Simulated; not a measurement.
## Y_Mg (spinel MgAl2O4 host)

Computed with PBE, PAW (plane waves to 420 eV). The supercell holds 56 host sites (1×1×1 repeats of the unit cell), with a 2×2×2 Γ-centred k-point sampling for the final energies. Site at the start: the Mg site. Finite-size correction: monopole term and site-potential alignment. Dielectric constants: PBE linear response of the host. These values are not converged in cell size to better than tenths of an eV.  Spin–orbit coupling is left out. Each state is the lowest found from its start.

```
charge         moment (μB)  point group  largest move off a lattice site (Å)  image correction with alignment (eV)
------  ------------------  -----------  -----------------------------------  ------------------------------------
+1      not spin-polarised           Td                                 0.12                                  0.70
0*                quenched           Td                                 0.12                                     –
−1*     not spin-polarised            –                                 0.14                                     –
```

* At this level the carrier isn't localised at the defect: at charge 0 electrons occupy the conduction band; at charge −1 electrons occupy the conduction band. Such a state is shallow or no state of the defect, and this cell gives it no level.

Point groups are those of the whole cell at tolerances of 0.03 and 0.1 Å ("near" where only the looser one holds); none is given for unsettled states.

Starting moments that weren't kept: charge 0 began with 1 μB and ended with 0.0.

Flagged in the runs: a doubtful potential alignment, a host whose relaxation on this sampling wasn't shown to rest.

All states together cost around 17 core-minutes (rough).
